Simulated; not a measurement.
Consider this model of amorphous B₆₀O₉₀.

```xyz
150
Lattice="12.8167 0.1045 -0.1932 0.1045 12.2831 -0.5432 -0.1932 -0.5432 12.5017" Properties=species:S:1:pos:R:3 pbc="T T T"
B      5.2570     6.3503    11.3672
B      7.9924     8.7541     9.3690
B      3.4004     3.4731     0.6286
B      2.4989     2.1081     9.0606
B      4.5254     5.6910     0.9232
B      3.1809    10.0188     9.6215
B     11.4882     1.8120     7.1276
B      9.4462     9.6980     1.2857
B      1.0726    10.4271     8.3325
B      2.3985     0.7680     5.2118
B      7.8323     3.8108     0.1499
B     10.8039     5.5535     9.1271
B      9.6568     3.9442     4.9796
B      3.1396     3.0070     4.3309
B      8.8014     7.2306     5.4556
B     -0.0416     0.7484     5.5699
B      7.1872    -0.1926     9.3060
B      0.3803     6.2167     9.3771
B      0.8116     0.4501     9.8307
B      8.1855    11.8213     1.1454
B      0.8220     5.7846     0.2720
B     12.2850     0.9405    11.7364
B      1.2903     4.6446     4.2299
B     12.2339     8.9947     4.9814
B      1.0419     6.8972     5.4578
B      4.0511     3.8582     8.5898
B      9.1578     8.8366     3.5785
B      5.1697     9.6978     5.1619
B     11.5772    10.0797     7.1072
B      0.7906     9.4581     3.2575
B     10.4622     0.4245     5.4672
B      4.3021     1.7536     7.5279
B     11.3917    11.7917    -0.3762
B      5.7964    10.1399     9.3616
B      6.3215     7.5037     4.9853
B      8.9210    10.8972     4.9675
B      7.1531     1.8063     1.6351
B      2.0954     6.6725     7.6331
B      9.6426     5.3632     0.1193
B      6.0997    10.4950     1.0424
B      4.8852     2.4052     2.4894
B     10.2258     3.1135     8.7834
B      0.8934     2.9078    12.1976
B      7.8547     3.4927     6.5037
B      9.5310     9.5236    11.3681
B      0.5630    10.8308     1.0360
B     11.7456     5.3335     1.4643
B      1.1734     7.4158    11.5467
B      3.1915     9.0360     3.5882
B      5.5553     5.8303     3.2896
B      1.9379     9.9799    11.7730
B      9.2590    10.9702     7.5314
B      7.4195     5.3404    11.5044
B      7.4103     4.4630     4.3745
B      4.5796    -0.1656     6.0098
B      7.9586     2.1008     8.6204
B      4.7273     9.5529     1.7616
B      3.9928     6.2649     9.2674
B      9.3027     7.2006     7.8923
B     11.7812     4.1735     3.6755
O      9.5062     8.7282     2.2549
O      6.1165     1.7711     2.5336
O      4.4712     9.8161     9.2697
O      2.9100     3.4146     9.2463
O      2.8328    10.4925    10.8724
O     10.3979     1.0636     6.6931
O      4.2982     2.6876     1.2984
O      4.2689     6.7689    10.5138
O      0.9399     6.0859     8.1301
O      8.6962    10.7611     6.3047
O     11.3858     2.7076     8.1523
O     10.1833    10.7436    11.3522
O      1.1579     7.0918     0.0895
O      5.8202    10.1911     2.4013
O      1.8570     8.7966     3.8321
O      6.5528     4.9012     3.3991
O      1.4247     1.6843     9.7980
O     12.0444    10.9758     0.5300
O      9.2340     2.2035     9.0926
O      5.1850     6.6451     0.1994
O      3.6977     4.7780     0.3056
O      7.0957     1.1613     9.1358
O      7.4238     2.9179     7.6494
O      5.0433     9.8100     0.4097
O     10.5696    10.6449     7.8447
O      7.0629    11.2556     0.5124
O      0.8729     5.9263     4.5134
O     -0.0098     9.7419     7.8668
O      3.1955     1.2648     8.2159
O      1.1372     0.2492     5.1010
O      9.1085     4.1567     0.5427
O     -0.0463     0.1233    10.8520
O     11.3751     9.7392     5.7867
O      2.6179     4.2744     4.1846
O      0.9054     7.1331    10.2411
O      6.9385     4.0686    11.7649
O      1.1197    11.8092     8.3078
O      8.2626     8.0352     8.2156
O      4.5674     5.0823     8.8546
O      0.8671     4.2539    11.8691
O      2.5283     2.1396     5.2038
O      6.5653     6.2558    10.9417
O      4.6469     5.6804     2.2821
O     11.6266     0.4443     4.7342
O      0.0229     7.7963     5.6820
O     10.9968     3.7935     4.7450
O      9.5012    12.0200     4.4274
O      9.4679     7.7667     4.3862
O      6.6939     9.1368     9.5743
O      8.7064     5.6869    11.8376
O     11.2093     4.8006     2.6099
O      9.6062     9.2871    -0.0049
O      4.2787     2.6056     3.6964
O      2.1461     6.9161     6.2903
O      8.4729    11.4162     8.5520
O      8.1746     0.8897     1.7669
O      6.1468    11.4638     9.1871
O      0.3071     3.7321     3.9358
O      8.7554     4.3923     4.0411
O      3.6437     8.9577     2.2770
O      3.4179    -0.1456     5.2740
O      5.0110     0.9298     6.7100
O      5.4615    10.9900     5.5260
O     12.1105     5.5422     9.4873
O     10.9150     5.7299     0.4382
O      9.2148     3.5777     6.2363
O     10.1802     6.7339     8.8253
O      7.1750     2.7387     0.6439
O     12.7166     1.6271     6.5224
O      1.4972    11.3704     0.1519
O      2.2310     2.8767     0.2175
O      5.4196     6.9163     4.1271
O      0.2694     5.4367     1.5097
O      6.9460     3.9703     5.5761
O      4.6888     3.0598     7.6747
O      2.1789     9.7223     8.7141
O      9.5239     6.8838     6.5694
O      1.6445     8.6462    11.8757
O     10.0386     4.4049     9.1811
O      9.1918    11.0264     1.5808
O      8.5102     9.9247     4.0903
O     12.5627     2.2731    11.9337
O      6.1193     8.7579     5.4827
O      3.1737     6.9461     8.4243
O      3.9594     9.3467     4.6466
O     12.3907     9.4761     3.6917
O     11.6203     0.8441     0.0809
O      7.4800     6.8566     5.3441
O      1.0265    10.2368     2.1650
O      9.0075     9.0491    10.2147
```

These are PBE, scalar-relativistic without spin-orbit coupling (plane waves to 420 eV, PAW) values and carry that method's errors.

It comes from a melt-quench run on a machine-learned potential (CHGNet), relaxed afterwards by DFT. O atoms were pushed apart under 1.9 Å during the dynamics, to hinder bonds among them. The hot cell started wider than the set density and was brought back towards it in steps. It is the lowest in DFT energy of 4 quenches. It is a model cell: composition and starting density were chosen by hand, and all elements were melted together. No dispersion term was used. Its density started from a set value of 1.77 and ended at 1.77 g/cm³. Cooling (nominally 170 K/ps over its main leg) ran many orders faster than in experiment, which tends to leave more defects and strain. One small periodic cell is one sample of the glass; other quenches scatter about these values. The volume was held where the preparation left it and the shape relaxed, at a PBE pressure of 1.0 GPa. Stress components on the final sampling reach 1.1 GPa.

Cut-offs for bonds: B-B 1.97 Å, B-O 1.62 Å, O-O 1.58 Å. Two cations that share two anions don't count as bonded, nor two that share one unless they lie closer than B-B 1.80 Å.

Give the coordination numbers, mean bond lengths and angles.


- Mean coordination of B by anions: 3.00 (60 with 3)
- Mean coordination of O: 2.00 (90 with 2)
- Mean B-O bond: 1.374 Å (spread 0.012 Å, 180 counted)
- Bond angle at B: mean 120.0°, spread 3.4°
- Bond angle at O: mean 130.3°, spread 11.6°

List the pairs of like atoms that count as bonded by the rules above.

There are none by these rules.
